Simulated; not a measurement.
## Response to strain in WS2

Base system: WS$_{2}$ in the 2H-MoS2 type structure (space group P6_3/mmc, No. 194; a = 3.170 Å, c = 12.493 Å; layered, stacked along the Cartesian z axis). Axes: x lies along a and z along c of the hexagonal cell.

Strains are applied to the cell and any free atomic positions relax; under biaxial strain the out-of-plane vector relaxes too.

Computed with r2SCAN+rVV10 (plane waves to 500 eV, PAW, without spin-orbit coupling), earlier PAW set.

Notes on the quantities. energy relative to the base: free energy F; electron mass: principal values.

```csv
variant,band gap,energy relative to the base,electron mass
base,1.13 eV,0 meV/atom,"0.50, 0.52, 0.57 mₑ (off the special points)"
"biaxial strain −4.70 %, plane normal [001], relaxed out of plane",1.37 eV,–,"0.39, 0.41, 0.43 mₑ (off the special points)"
isotropic strain −1.49 %,1.07 eV,+9.5 meV/atom,"0.43, 0.51, 0.53 mₑ (off the special points)"
uniaxial strain ε_xx = −1.36 %,1.14 eV,?,"0.48, 0.53, 0.57 mₑ (off the special points)"
uniaxial strain ε_zz = +0.53 %,1.16 eV,+0.1 meV/atom,"0.50, 0.53, 0.58 mₑ (off the special points)"
tensor shear ε_xz = −0.29 %,1.13 eV,0.0 meV/atom,"0.49, 0.56, 0.59 mₑ (off the special points)"
tensor shear ε_yz = +0.32 %,1.13 eV,0.0 meV/atom,"0.49, 0.56, 0.59 mₑ (off the special points)"
tensor shear ε_xz = +1.96 %,1.13 eV,+1.3 meV/atom,"0.49, 0.56, 0.59 mₑ (off the special points)"
```

Problem. Complete the table.

Solution. 
- uniaxial strain ε_xx = −1.36 %, energy relative to the base: +2.8 meV/atom

With W present, leaving out spin-orbit coupling can change the band edges. Masses are band curvatures over ±0.01 Å⁻¹ around the edge. For the base the conduction-band edge was found on a fine k-path, but for the sheared cells and the ε_xx strain only at a point of the 12×12×3 mesh, slightly off the minimum. Their small differences from the base in electron mass, and in gap by about 0.01 eV, are therefore no clear effect of strain. No phonon test of stability was made. k-point labels follow each cell's own Brillouin zone.

The program is an electronic-structure code.
